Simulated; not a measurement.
Start from RuSi in the CsCl type structure (space group Pm-3m, No. 221; a cell from a computed database, its experimental status unchecked; relaxed with 0.1 eV smearing).

```xyz
2
Lattice="2.9102 0.0000 0.0000 0.0000 2.9102 0.0000 0.0000 0.0000 2.9102" Properties=species:S:1:pos:R:3 pbc="T T T"
Si     1.4551     1.4551     1.4551
Ru     0.0000     0.0000     0.0000
```

Cartesian axes are those of the cell as printed.

The values are results of an electronic-structure code, PBEsol, PAW, cutoff 420 eV, spin-orbit coupling left out, not measurements.

Perturbation: tensor shear ε_yz = −1.58 % (engineering shear γ = -0.0316); the atoms relax in the strained cell.

Task: Predict the stress tensor and what it implies for the stiffness.

Result: Stress of the strained cell less that of the base (GPa, compression positive):
```
    0.3     0.0     0.0
    0.0     0.3     2.8
    0.0     2.8     0.3
```

Then −Δσ/γ with γ = 2ε = -0.0316 gives secant stiffness values (nonlinear terms included at this strain): C44 ≈ 90 GPa.

Whether these cells are dynamically stable was not tested. The final runs are not spin-polarised.
